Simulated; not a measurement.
Time series of an NVE run of composition GaSi15, cell Ga4Si60, brought to this temperature after a much hotter stage [in the run: it was liquid; density 2.60 g/cm³]. The numbers are results of PBE (plane waves, PAW), not measurements. Free energies are counted from the first row's. On the run's last frame a denser k-mesh moved the forces by 0.103 eV/Å rms, the static pressure by 0.11 GPa and the free energy by 5 meV/atom, which is about how far such values are converged.

```csv
t (fs),F − F0 (eV),E_kin (eV),P (GPa)
0.0,0.000,17.959,-0.43
204.0,-0.075,18.030,-0.09
408.0,-0.308,18.258,-0.52
612.0,2.073,15.888,0.17
816.0,1.136,16.817,-0.53
1020.0,0.318,17.639,0.40
1224.0,1.781,16.174,0.66
1428.0,0.474,17.480,-0.21
1632.0,1.177,16.783,0.08
1836.0,1.398,16.553,0.81
2040.0,2.383,15.578,1.63
2244.0,1.236,16.721,1.40
2448.0,1.102,16.846,0.89
2652.0,-0.317,18.269,-0.34
2856.0,2.180,15.773,0.48
3060.0,2.009,15.942,-0.01
3264.0,1.634,16.324,0.01
3468.0,-0.276,18.232,-0.47
3672.0,1.344,16.610,-1.46
3876.0,0.182,17.767,0.05
4080.0,2.426,15.532,-0.17
4284.0,-0.025,17.976,0.25
4488.0,1.510,16.441,-0.49
4692.0,0.751,17.206,0.48
4896.0,0.273,17.686,0.62
5100.0,-1.054,19.005,1.01
5304.0,0.059,17.901,-0.29
5508.0,1.369,16.590,0.36
5712.0,2.060,15.899,0.99
5916.0,-0.129,18.084,0.34
6120.0,0.171,17.778,0.09
6324.0,0.467,17.490,-0.36
6528.0,0.295,17.659,-1.53
6732.0,1.984,15.971,0.43
```

**Question.** Estimate the mean temperature and pressure of the run and judge its energy conservation.

**Answer.** With 3N − 3 = 189 degrees of freedom, T = 2⟨E_kin⟩/((3N − 3)k_B) = 2072 ± 9 K over all steps; mean pressure 0.20 ± 0.09 GPa; F + E_kin drifts by 0.00 meV/atom per ps, negligible against the kinetic energy, whose mean over the rows shown is 267 meV/atom (slightly above that over all steps).
